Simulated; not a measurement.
Start of a relaxation of (Zn,Mg,Cd)O alloy cell Cd3Mg4ZnO8 (wurtzite start), prepared with a machine-learned potential:

```yaml
crystal:
  lattice:
    - [6.90659, -0.00068, -0.00064]
    - [-0.00059, 5.96349, 0.00099]
    - [-0.00050, 0.00090, 5.40740]
  atoms:
    - { symbol: Cd, position: [0.01294, 0.33397, 0.99189] }
    - { symbol: Mg, position: [0.48779, 0.33652, 0.00011] }
    - { symbol: Zn, position: [0.25775, 0.83634, 0.99864] }
    - { symbol: Cd, position: [0.74375, 0.82296, 0.99090] }
    - { symbol: Mg, position: [0.25469, 0.16005, 0.49557] }
    - { symbol: Cd, position: [0.74345, 0.17176, 0.48723] }
    - { symbol: Mg, position: [0.48828, 0.66416, 0.49492] }
    - { symbol: Mg, position: [0.01082, 0.67342, 0.49307] }
    - { symbol: O, position: [0.02231, 0.34513, 0.40886] }
    - { symbol: O, position: [0.47498, 0.34695, 0.36890] }
    - { symbol: O, position: [0.25280, 0.83846, 0.37452] }
    - { symbol: O, position: [0.74737, 0.80154, 0.40842] }
    - { symbol: O, position: [0.27332, 0.14945, 0.86521] }
    - { symbol: O, position: [0.72998, 0.18498, 0.90261] }
    - { symbol: O, position: [0.47744, 0.64790, 0.86570] }
    - { symbol: O, position: [0.02234, 0.68641, 0.86144] }
```

Level of theory: PBE (plane waves to 420 eV, PAW). Spin–orbit coupling is left out. Its k-point mesh 3×4×4, Fermi–Dirac width 0.01 eV.

Held fixed: nothing of the cell; free forces relaxed under 0.03 eV/Å.

### Question
What does it relax into, and how much energy is released?

### Answer
The energy falls by 0.017 eV, and the end has space group P1.

```yaml
crystal:
  lattice:
    - [6.91864, 0.00036, 0.00143]
    - [0.00030, 5.91222, 0.00500]
    - [0.00111, 0.00453, 5.38547]
  atoms:
    - { symbol: Cd, position: [0.01552, 0.33434, 0.99078] }
    - { symbol: Mg, position: [0.48940, 0.33519, 0.99914] }
    - { symbol: Zn, position: [0.25760, 0.83540, 0.99974] }
    - { symbol: Cd, position: [0.74133, 0.82209, 0.98962] }
    - { symbol: Mg, position: [0.25475, 0.16106, 0.49576] }
    - { symbol: Cd, position: [0.74394, 0.17284, 0.48572] }
    - { symbol: Mg, position: [0.48710, 0.66347, 0.49429] }
    - { symbol: Mg, position: [0.00983, 0.67344, 0.49401] }
    - { symbol: O, position: [0.02239, 0.34429, 0.40831] }
    - { symbol: O, position: [0.47501, 0.34561, 0.36800] }
    - { symbol: O, position: [0.25133, 0.83834, 0.37524] }
    - { symbol: O, position: [0.74669, 0.79989, 0.40831] }
    - { symbol: O, position: [0.27480, 0.14944, 0.86582] }
    - { symbol: O, position: [0.73293, 0.18695, 0.90408] }
    - { symbol: O, position: [0.47623, 0.64794, 0.86590] }
    - { symbol: O, position: [0.02115, 0.68972, 0.86327] }
```
